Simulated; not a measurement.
Input for Pt 8H (hcchhhcc) (a stacking that need not occur in nature):

Input:
```yaml
crystal:
  lattice:
    - [2.807341488, 0.000000028, -0.00000002]
    - [-1.40367077, 2.431229032, 0.000000027]
    - [-0.000000128, 0.000000128, 18.337477515]
  atoms:
    - { symbol: Pt, position: [0.0, 0.0, 0.0] }
    - { symbol: Pt, position: [0.6666667, 1.3333333, 0.125] }
    - { symbol: Pt, position: [0.3333333, 0.6666667, 0.25] }
    - { symbol: Pt, position: [0.0, 0.0, 0.375] }
    - { symbol: Pt, position: [0.3333333, 0.6666667, 0.5] }
    - { symbol: Pt, position: [0.0, 0.0, 0.625] }
    - { symbol: Pt, position: [0.3333333, 0.6666667, 0.75] }
    - { symbol: Pt, position: [0.6666667, 1.3333333, 0.875] }
basis:
  ecutwfc: 420
  ecutrho_ratio: 4
  xc_grid: 2
kpoints:
  mp_grid: { grid: [21, 21, 3] }
hamiltonian:
  xc: pbe
  dispersion: none
  pseudopotentials: { kind: paw }
scf:
  n_extra_bands: 25
  occupations: { method: fermi_dirac, width: 0.05 }
output:
  forces: true
  stress: true
relax:
  f_tol: 0.01
  max_steps: 60
  cell: { stress_tol: 0.03 }
```

The numbers are results of PBE (plane waves to 420 eV, PAW), not measurements. Scalar-relativistic, without spin–orbit coupling. Its k-point mesh 21×21×3, Fermi–Dirac width 0.05 eV.

Question: What does the end of the output print (band table and long remarks left out, numbers rounded to eight decimals)?

Answer: 
```
SCF converged after 9 iterations
Free energy (F): -100183.939457 eV
Harris-Foulkes:  -100183.939457 eV  (|F-HF|=1.46e-11)
Internal energy: -100183.808081 eV  (E = F + TS)
E sigma→0 (E₀):  -100183.873769 eV
Entropy (-TS):   -0.131376 eV (-16.422 meV/atom)
Fermi energy:    22.194657 eV
--- Per-component energies (eV) ---
  E_band       = -1173.223781
  E_kinetic    = 5095.931434
  E_local      = -12126.671337  (includes V_loc(G=0)·N_el)
  E_nonlocal   = 1598.800970
  E_hartree    = 4492.756756
  E_xc         = -2092.513687
  E_vxc        = -2420.408782  (∫ρ·V_xc dr)
  E_paw        = -75631.261106  (= ΣΔE_a)
  E_vpaw       = -2306.391225  (= ΣTr[D̂ρ^β])
  E_aug_tail   = 0.001647  (compensation charges beyond the density's cutoff)
  E_ewald      = -21520.852758
  E_smearing   = -0.131376  (= −TS)
  E_closure    = 0.000000  (closes the sum)
  Σ components = -100183.939457   (vs F -100183.939457, Δ=0.00e0)
--- Forces (eV/Å), atoms counted from 1 ---
  atom   1  Pt    0.00000000     0.00000000     0.00000000
  atom   2  Pt    0.00000000     0.00000000    -0.00013197
  atom   3  Pt     0.00000000    0.00000000     0.00010422
  atom   4  Pt    0.00000000     0.00000000    -0.00009100
  atom   5  Pt     0.00000000     0.00000000     0.00000000
  atom   6  Pt     0.00000000    0.00000000     0.00009100
  atom   7  Pt    0.00000000     0.00000000    -0.00010422
  atom   8  Pt     0.00000000    0.00000000     0.00013197
  max |Σ_I F_I| component: 3.44e-17 eV/Å
--- Stress (GPa, compression-positive) ---
        0.006411       0.000000      0.000000
        0.000000       0.006411       0.000000
       0.000000       0.000000      -0.008849
  P = ⅓ Tr σ = 0.0013 GPa (0.013 kbar)
--- Relaxed structure (6 steps of the walk, 6 accepted, 1 SCFs on fresh bases) ---
  F+E_penalty+E_count = -100183.93945693 eV   max|allowed force component| = 1.320e-4 eV/Å   (the final SCF, on the basis selected at the relaxed cell)
  cell:  # Å, volume = 125.5406 Å³
    - [2.78548753, 2.87852678e-8, 0.0]
    - [-1.39274379, 2.41230295, 0.0]
    - [1.34460662e-9, 0.0, 18.68319039]
  atoms:
    - { symbol: Pt, position: [0.0, 0.0, 0.0] }
    - { symbol: Pt, position: [0.66666667, 1.33333333, 0.12502903] }
    - { symbol: Pt, position: [0.33333333, 0.66666667, 0.24842693] }
    - { symbol: Pt, position: [0.0, 0.0, 0.37348518] }
    - { symbol: Pt, position: [0.33333333, 0.66666667, 0.50000000] }
    - { symbol: Pt, position: [0.0, 0.0, 0.62651482] }
    - { symbol: Pt, position: [0.33333333, 0.66666667, 0.75157307] }
    - { symbol: Pt, position: [0.66666667, 1.33333333, 0.87497097] }
```

Cost: around 9 core-minutes (rough).
